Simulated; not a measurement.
H on the 1x1 (110) surface of 3C silicon carbide (cut with top plane C + Si), one in a 2x2 cell, energies for each (54.3 Å²). Energies are against ½ H2(g), without zero-point or thermal terms; each row is named by its start.

These are PBE (plane waves to 420 eV, PAW) values and carry that method's errors.

Slab: 49 atoms, 7.7 Å thick at the start under the adsorbate (thin: gaps and levels are the slab's own); k 3x3x1, smearing 0.01 eV, dipole-corrected; 24 atoms held, the rest relaxed; each run keeps the symmetry of its start, so H that starts on a mirror plane can't leave it, and the row at 1.10 eV may be a saddle and not a stable site; spin-polarised, no spin-orbit, no U, no dispersion correction.

A negative adsorption energy means that the adsorbate is more stable on the surface than in its reference. Heights count from the host atoms within 0.3 Å of the top one. Moments of ungapped slabs depend on the mesh.

```json
[
 {"starting site": "top C", "E_ads (eV)": "-1.28", "height (Å)": "0.97", "nearest host atom (Å)": "C 1.10", "bonded to": "C", "change of the vacuum step (eV)": "-0.95", "lateral drift (Å)": "0.6", "moment (μB)": "0.1"},
 {"starting site": "top Si", "E_ads (eV)": "-0.24", "height (Å)": "1.32", "nearest host atom (Å)": "Si 1.49", "bonded to": "Si", "change of the vacuum step (eV)": "-0.11", "lateral drift (Å)": "1.0", "moment (μB)": "1.0"},
 {"starting site": "over Si at depth 1.5 Å", "E_ads (eV)": "-1.28", "height (Å)": "0.97", "nearest host atom (Å)": "C 1.10", "bonded to": "C", "change of the vacuum step (eV)": "-0.95", "lateral drift (Å)": "0.5", "moment (μB)": "0.1"},
 {"starting site": "over C at depth 1.5 Å", "E_ads (eV)": "-0.24", "height (Å)": "1.32", "nearest host atom (Å)": "Si 1.49", "bonded to": "Si", "change of the vacuum step (eV)": "-0.11", "lateral drift (Å)": "0.3", "moment (μB)": "1.0"},
 {"starting site": "hollow beside Si", "E_ads (eV)": "1.10", "height (Å)": "0.71", "nearest host atom (Å)": "C 1.64", "bonded to": "Si", "change of the vacuum step (eV)": "-0.77", "lateral drift (Å)": "0.5", "moment (μB)": "0.0"},
 {"starting site": "hollow C-C-Si-Si", "E_ads (eV)": "-0.24", "height (Å)": "1.33", "nearest host atom (Å)": "Si 1.49", "bonded to": "Si", "change of the vacuum step (eV)": "-0.11", "lateral drift (Å)": "1.1", "moment (μB)": "1.0"},
 {"starting site": "bridge C-Si (span 3.9 Å)", "E_ads (eV)": "-0.24", "height (Å)": "1.32", "nearest host atom (Å)": "Si 1.49", "bonded to": "Si", "change of the vacuum step (eV)": "-0.10", "lateral drift (Å)": "1.1", "moment (μB)": "1.0"}
]
```
